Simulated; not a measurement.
# The (211) surface of bcc Fe, ferromagnetic in its 1x1 cell, outermost plane spacing 1.16 Å in the ideal cut

All values below come from PBE (plane waves to 420 eV, PAW).

Model: 10-atom slab, 10.4 Å thick at the start (thin: gaps and levels are the slab's own), 15x9x1 mesh, Fermi-Dirac 0.1 eV, dipole correction, all atoms relaxed; symmetry of the start imposed; spin-polarised, no spin-orbit, no U.

surface energy (mean of both faces): 2.65 J/m²
surface energy before relaxation: 2.72 J/m²
work function of the top face: 4.15 eV
energy released by relaxation: 0.083 eV
magnetic moment of the cell: 23.54 μB
cost: very roughly 16 core-minutes
